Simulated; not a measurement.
Cell and atoms of liquid or glassy (it is in mid-quench) Si30C12N24: The frame is taken from the quench, at a set temperature of 1485 K (mean kinetic temperature of the ramp that ends there 1806 K), run with the CHGNet potential and a short-range wall. N atoms were pushed apart under 1.9 Å during the dynamics, to hinder bonds among them. The volume is set by the preparation, not predicted. It is a model cell: composition and starting density were chosen by hand, and all elements were melted together. Levels lie close to the Fermi energy in this frame, and no moments were tried. The stretch lasted under a few ps.

```
CELL_PARAMETERS angstrom
      9.39019     0.00000     0.00000
      0.00000     9.39019     0.00000
      0.00000     0.00000     9.39019
ATOMIC_POSITIONS crystal
  Si 0.89239 0.63494 0.85189
  Si 0.02903 0.12417 0.34908
  Si 0.37465 0.45280 0.39603
  Si 0.69045 0.05030 0.57838
  Si 0.00925 0.25283 0.61067
  Si 0.15011 0.45036 0.79114
  Si 0.37812 0.70008 0.63246
  Si 0.56262 0.69192 0.43173
  Si 0.21975 0.98146 0.65632
  Si 0.74569 0.86001 0.12933
  Si 0.50289 0.89211 0.07735
  Si 0.75863 0.02697 0.30008
  Si 0.85260 0.51475 0.09637
  Si 0.91586 0.13628 0.03681
  Si 0.25823 0.27250 0.21663
  Si 0.10374 0.47206 0.48213
  Si 0.11875 0.93477 0.98761
  Si 0.66660 0.79374 0.70789
  Si 0.94278 0.79815 0.51498
  Si 0.76174 0.41781 0.89708
  Si 0.58690 0.39904 0.20196
  Si 0.29285 0.69146 0.11094
  Si 0.86772 0.32805 0.31125
  Si 0.90354 0.01743 0.82559
  Si 0.44718 0.07831 0.38909
  Si 0.21046 0.77056 0.41684
  Si 0.40790 0.41352 0.91928
  Si 0.99592 0.79348 0.14889
  Si 0.50069 0.63270 0.86441
  Si 0.76635 0.53950 0.53297
  C  0.40533 0.91046 0.25950
  C  0.17870 0.45088 0.15300
  C  0.39670 0.89225 0.64479
  C  0.03877 0.70766 0.31855
  C  0.37077 0.13778 0.99001
  C  0.71027 0.28809 0.66497
  C  0.59549 0.43755 0.99674
  C  0.04122 0.55657 0.31774
  C  0.02928 0.47072 0.18336
  C  0.84905 0.70897 0.03380
  C  0.27154 0.58572 0.51362
  C  0.18115 0.26939 0.69546
  N  0.86885 0.15088 0.24205
  N  0.34124 0.54228 0.78093
  N  0.41219 0.23284 0.28793
  N  0.12946 0.89236 0.53547
  N  0.28946 0.17489 0.64605
  N  0.98848 0.44547 0.64282
  N  0.42579 0.73374 0.00382
  N  0.08932 0.98087 0.78609
  N  0.85353 0.71304 0.65135
  N  0.53707 0.92263 0.57586
  N  0.49964 0.53601 0.28804
  N  0.69209 0.40666 0.62597
  N  0.37445 0.00649 0.01095
  N  0.12187 0.75801 0.01112
  N  0.07085 0.07137 0.10383
  N  0.76329 0.46633 0.24211
  N  0.27965 0.81639 0.25376
  N  0.06789 0.27567 0.44609
  N  0.75010 0.94222 0.75866
  N  0.28811 0.49379 0.06078
  N  0.61977 0.11827 0.40320
  N  0.34215 0.26006 0.97439
  N  0.86863 0.30691 0.00103
  N  0.84006 0.96634 0.48303
```

Computed with PBE, scalar-relativistic without spin-orbit coupling (plane waves to 420 eV, PAW). Sampling: the zone centre alone; Fermi-Dirac width 0.1 eV; no spin polarisation. One k-point is coarse where levels lie close to the Fermi energy, as here: forces can move by some tenths of an eV/Å on a denser mesh.

Problem. What static pressure (without the ions' kinetic part) does the frame have on this sampling and cutoff?

Solution. 1.73 GPa

Problem. Which atoms bear the largest forces, and how large is the r.m.s. force component?

Solution. Si5 (5.61 eV/Å along [-0.60, 0.03, 0.80]), C36 (5.20 eV/Å along [0.03, -0.91, 0.42]), Si12 (5.02 eV/Å along [-0.47, -0.43, 0.77]), Si17 (4.90 eV/Å along [0.28, 0.69, -0.66]), N46 (4.87 eV/Å along [-0.49, -0.67, -0.55]), C42 (4.76 eV/Å along [0.87, -0.46, -0.17]), N50 (4.64 eV/Å along [-0.16, -0.22, 0.96]), C35 (4.62 eV/Å along [0.03, -1.00, -0.03]). The r.m.s. component is 1.76 eV/Å.
